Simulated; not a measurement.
```xyz
12
Lattice="4.6965 0.0000 0.0000 0.0000 4.6965 0.0000 0.0000 0.0000 19.7849" Properties=species:S:1:pos:R:3 pbc="T T T"
Cd     0.0000     0.0000    -0.0028
Te     2.3482     0.0000     1.6452
Cd     2.3482     2.3482     3.2919
Te     0.0000     2.3482     4.9380
Cd     0.0000     0.0000     6.5837
Te     2.3482     0.0000     8.2294
Cd     2.3482     2.3482     9.8755
Te     0.0000     2.3482    11.5222
Cd     0.0000     0.0000    13.1702
Te     2.3482     0.0000    14.8101
Hg     2.3482     2.3482    16.4762
Te     0.0000     2.3482    18.1423
```

All values below come from PBE (plane waves to 420 eV, PAW). Scalar-relativistic, without spin–orbit coupling; with elements this heavy it can move edges by tenths of an eV. Its k-point mesh 7×7×2, Fermi–Dirac width 0.01 eV.

Task: This cell holds two materials in layers. Name them, and give its gap.

Result: A (001) superlattice of 5 double layers of CdTe and 1 of HgTe (both in the zinc blende type), in-plane lattice that of InSb; the cell holds Cd5Te6Hg1.
The strain of bulk CdTe held on this lattice, in plane and along the normal comes out as +0.37 %, then -0.44 % and the PBE gap of the superlattice over the mesh and listed points off it is 0.30 eV.
